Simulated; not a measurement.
Seebeck coefficient (μV/K, mean over directions) of p-type BaO (Fm-3m) against carrier density, PBEsol, rigid bands. Computed gap 1.84 eV; densities at which minority carriers matter at this gap, or further valleys turn the trend, are left out. Conductivity mass 0.99 mₑ (harmonic mean over directions), N_v = 1.7e20 cm⁻³ at 300 K.

```csv
hole density,300 K,500 K
1e16 cm⁻³,1057,…
1e17 cm⁻³,859,933
1e18 cm⁻³,660,735
3e18 cm⁻³,…,640
1e19 cm⁻³,462,…
3e19 cm⁻³,369,442
1e20 cm⁻³,268,340
3e20 cm⁻³,183,251
1e21 cm⁻³,106,164
```

Question: What belongs in the gaps?

Answer: 
- 1e16 cm⁻³, 500 K: 1132
- 3e18 cm⁻³, 300 K: 566
- 1e19 cm⁻³, 500 K: 537

Rigid bands with a gap fixed in temperature, one relaxation time for all states, no polarons or phonon drag, and whether or not such doping can be reached. Spin-orbit coupling is left out; where it splits the top of the valence band, N_v and the p-type Seebeck coefficient come out somewhat high without it.
